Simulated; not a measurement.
Stackings of MgTe, each relaxed in full at PBE; most need not occur in nature. Hexagonality is the share of layers with hexagonal neighbours. Left out are stackings that lost their coordination or have a gap under 0.1 eV; one stacking stands for each hexagonality.

Values marked by level come from PBE (plane waves to 420 eV, PAW); HSE06 (plane waves to 420 eV, PAW). Geometries and values that name no level are of the first. Scalar-relativistic, without spin–orbit coupling; with elements this heavy it can move edges by tenths of an eV. HSE06 ran on meshes of its own (6×6×2, 6×6×1, 6×6×3, 6×6×6); its edges and gaps are taken over the mesh and over extra points off it, mostly where PBE has its edges.

```csv
"polytype (h, c layers)",hexagonality (%),HSE06 gap (eV)
3C (c),0,3.17
6H (hcchcc),33.30,3.19
4H (hchc),50.00,3.19
6H (hchhhc),66.70,3.20
2H (hh),100.0,3.22
```

**Question.** Does y = a + b x describe these rows, with x the second column and y the third?

**Answer.** Yes, within the rounding of the table: the gap rises with hexagonality, and a straight line through the first and last rows also meets the three between them. The whole rise is only 0.05 eV, so a slight curvature can't be ruled out.
